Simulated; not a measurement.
# Cu3SbS4: response to strain

The parent structure is Cu3SbS4 (space group I-42m, No. 121; a = 5.340 Å, c = 10.635 Å). Axes: x, y, z lie along a, b, c of the conventional cell.

Strains are applied to the cell and any free atomic positions relax; under biaxial strain the out-of-plane vector relaxes too.

All numbers come from PBEsol, no SOC.

Notes on the quantities. pressure: mean of the normal stresses, compression positive; energy relative to the base: free energy F.

| variant | pressure | energy relative to the base | shortest interatomic distance |
|---|---|---|---|
| base | 0.0 GPa | 0 meV/atom | 2.260 Å |
| biaxial strain +0.75 %, plane normal [001], relaxed out of plane | [?] | [?] | 2.264 Å |
| biaxial strain +1.50 %, plane normal [001], relaxed out of plane | -0.8 GPa | +2.1 meV/atom | [?] |
| biaxial strain +2.25 %, plane normal [001], relaxed out of plane | -1.1 GPa | +4.6 meV/atom | [?] |

Problem. Some entries are withheld; estimate them.

Solution. 
- biaxial strain +0.75 %, plane normal [001], relaxed out of plane, pressure: -0.4 GPa
- biaxial strain +0.75 %, plane normal [001], relaxed out of plane, energy relative to the base: +0.5 meV/atom
- biaxial strain +1.50 %, plane normal [001], relaxed out of plane, shortest interatomic distance: 2.268 Å
- biaxial strain +2.25 %, plane normal [001], relaxed out of plane, shortest interatomic distance: 2.272 Å

Cu3SbS4 is a semiconductor, but PBEsol closes its gap, so these values belong to a metallic state, sampled on a 12×12×12 mesh. Stability against distortions was not tested. All final runs are without spin polarisation.
